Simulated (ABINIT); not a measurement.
A self-consistent single point of B₂O₃ (Cmc2_1, 10 atoms in the cell) with ABINIT.

Level of theory: LDA (PW92), PAW (JTH v2.0 LDA PAW) (plane waves; ABINIT 10.0.3).

```xyz
10
Lattice="3.9087 -2.3092 0.0000 3.9087 2.3092 0.0000 0.0000 0.0000 4.1334" Properties=species:S:1:pos:R:3 pbc="T T T"
B      1.2899    -0.7364     1.7865
B      6.5275     0.7364     3.8532
B      6.5275    -0.7364     1.7865
B      1.2899     0.7364     3.8532
O      3.9087     1.1772     2.0659
O      3.9087    -1.1772     4.1326
O      6.1821     0.6018     2.4040
O      1.6352    -0.6018     0.3372
O      1.6352     0.6018     2.4040
O      6.1821    -0.6018     0.3372
```

Reference input (self-consistent single point, DFT, LDA (PW92), plane waves, PAW (JTH v2.0 LDA PAW)): pseudos = [B.LDA_PW-JTH.xml, O.LDA_PW-JTH.xml]; ecut = 24 Ha; pawecutdg = 48 Ha; pawxcdev = 0; occopt = 1; ngkpt = 4 4 4; nshiftk = 1; shiftk = 0 0 0; potentials = JTH v2.0 LDA PAW; nband = 27; kptopt = 1; nstep = 60. This run's input differs from it in these lines:

```diff
@@ -34,3 +34,3 @@
 nstep 60
-tolvrs 1.0e-11
+toldfe 1.0e-04
 prtwf 0
```

The program printed (abridged):

```
--- !BeginCycle
solver: {iscf: 17, nstep: 60, nline: 4, wfoptalg: 10, }
tolerances: {toldfe: 1.00E-04, }
...

     iter   Etot(hartree)      deltaE(h)  residm     nres2
 ETOT  1  -108.95769208858    -1.090E+02 1.302E-01 8.763E+01
 ETOT  2  -108.87492195125     8.277E-02 1.294E-02 2.425E+01
 ETOT  3  -108.84696976906     2.795E-02 2.159E-03 1.361E+00
 ETOT  4  -108.84559657512     1.373E-03 1.717E-03 2.651E-02
 ETOT  5  -108.84564514065    -4.857E-05 4.786E-04 6.237E-03
 ETOT  6  -108.84564252728     2.613E-06 3.541E-04 8.333E-04
 At SCF step    6, etot is converged :
  for the second time, diff in etot=  2.613E-06 < toldfe=  1.000E-04

 Cartesian components of stress tensor (hartree/bohr^3)
  sigma(1 1)=  2.27389980E-04  sigma(3 2)=  0.00000000E+00
  sigma(2 2)=  2.32569380E-04  sigma(3 1)=  0.00000000E+00
  sigma(3 3)=  2.39694283E-04  sigma(2 1)=  0.00000000E+00

 ----iterations are completed or convergence reached----

 reduced coordinates (array xred) for   10 atoms
       0.324440000000      0.005560000000      0.432210000000
       0.675560000000      0.994440000000      0.932210000000
       0.994440000000      0.675560000000      0.432210000000
       0.005560000000      0.324440000000      0.932210000000
       0.245120000000      0.754880000000      0.499810000000
       0.754880000000      0.245120000000      0.999810000000
   [... lines left out ...]
 Fermi (or HOMO) energy (hartree) =   0.11794   Average Vxc (hartree)=  -0.42470
   [... lines left out ...]
local_psp           : -1.01033703731152E+02
total_energy        : -1.08847708852922E+02
total_energy_eV     : -2.96189678787837E+03
...

-Cartesian components of stress tensor (GPa)         [Pressure= -6.8615E+00 GPa]
- sigma(1 1)=  6.69004305E+00  sigma(3 2)=  0.00000000E+00
- sigma(2 2)=  6.84242624E+00  sigma(3 1)=  0.00000000E+00
- sigma(3 3)=  7.05204810E+00  sigma(2 1)=  0.00000000E+00

 Calculation completed.
```

The run converged in 6 iterations. Against the reference run the free energy stays essentially unchanged (within 1 meV/atom), the pressure goes from -6.68 to -6.86 GPa, the largest force moves little (0.199 to 0.195 eV/Å) and the gap on the mesh moves little (8.425 to 8.426 eV).

The starting cell comes from a database of computed structures (which also holds hypothetical and non-ambient phases and stackings), without a prior relaxation at this level. With a pressure of about -7 GPa the cell is away from its equilibrium volume at this level.

Cost on one core of a shared machine: roughly 60 s.
